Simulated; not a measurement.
A structure of SnS2 on SnS2 on SnS2 on SnS2 (SnS2 octahedral (1T); facing S atop S, which symmetry holds and which is mostly a maximum against sliding) off equilibrium:

```
CELL_PARAMETERS angstrom
      3.66429     0.00000     0.00000
     -1.83214     3.17337     0.00000
      0.00000     0.00000    39.14000
ATOMIC_POSITIONS crystal
  S  0.66667 0.33333 0.22994
  Sn 0.00000 0.00000 0.26776
  S  0.33333 0.66667 0.30557
  S  0.33333 0.66667 0.38477
  Sn 0.00000 0.00000 0.42259
  S  0.66667 0.33333 0.46040
  S  0.66667 0.33333 0.53960
  Sn 0.00000 0.00000 0.57741
  S  0.33333 0.66667 0.61523
  S  0.33333 0.66667 0.69443
  Sn 0.00000 0.00000 0.73224
  S  0.66667 0.33333 0.77006
```

Level of theory: PBE+D3(BJ) (plane waves to 420 eV, PAW). No spin–orbit coupling. Its k-point mesh 9×9×1, Fermi–Dirac width 0.01 eV. A dipole correction is on.

**Question.** What forces act on the atoms (eV/Å, in the order given)?

**Answer.** 
| atom | Fx | Fy | Fz |
|---|---|---|---|
| S1 | 0.000 | 0.000 | -0.060 |
| Sn2 | 0.000 | 0.000 | -0.062 |
| S3 | 0.000 | 0.000 | -0.320 |
| S4 | 0.000 | 0.000 | 0.306 |
| Sn5 | 0.000 | 0.000 | 0.000 |
| S6 | 0.000 | 0.000 | -0.299 |
| S7 | 0.000 | 0.000 | 0.299 |
| Sn8 | 0.000 | 0.000 | 0.000 |
| S9 | 0.000 | 0.000 | -0.306 |
| S10 | 0.000 | 0.000 | 0.320 |
| Sn11 | 0.000 | 0.000 | 0.062 |
| S12 | 0.000 | 0.000 | 0.060 |
